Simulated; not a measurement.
The parent structure is InP in the zinc blende structure (space group F-43m, No. 216; a = 5.9595 Å).

The other end (x = 1) is AlP in the zinc blende structure (space group F-43m, No. 216): 20.89 Å³/atom, gap 1.63 eV.

Method: PBE (PAW, no spin-orbit coupling).

For the base:

```
Item        Value
--------  -------
Band gap  0.44 eV
```

It is then changed as follows: Al replaces 50.0 % of the In, ordered in a cell of 8 atoms (starting symmetry I-42d) and fully relaxed.

Tabulated Pauling electronegativity and covalent radius: In 1.78, 1.42 Å; Al 1.61, 1.21 Å.

Starting cell:

```xyz
8
Lattice="0.0000 -5.7425 0.0000 0.0000 0.0000 -5.7425 5.7425 2.8713 2.8713" Properties=species:S:1:pos:R:3 pbc="T T T"
P      4.3069    -1.4356    -1.4356
P      4.3069     1.4356     1.4356
P      1.4356    -1.4356    -4.3069
P      1.4356    -4.3069    -1.4356
In     0.0000     0.0000     0.0000
Al     0.0000    -2.8713    -2.8713
Al     2.8713    -2.8713     0.0000
In     2.8713     0.0000    -2.8713
```

Q: How does this affect the mean first-shell distances?

A: The mean first-shell distances amounts to In–P 2.573 Å (end compound 2.581 Å), Al–P 2.388 Å (end compound 2.385 Å).

Q: How does this affect the band gap?

A: The band gap goes up by 1.23 eV to 1.67 eV.

Each cell is one ordered arrangement of few atoms, which overstates ordering effects compared with a random alloy. Whether these cells are dynamically stable was not tested.
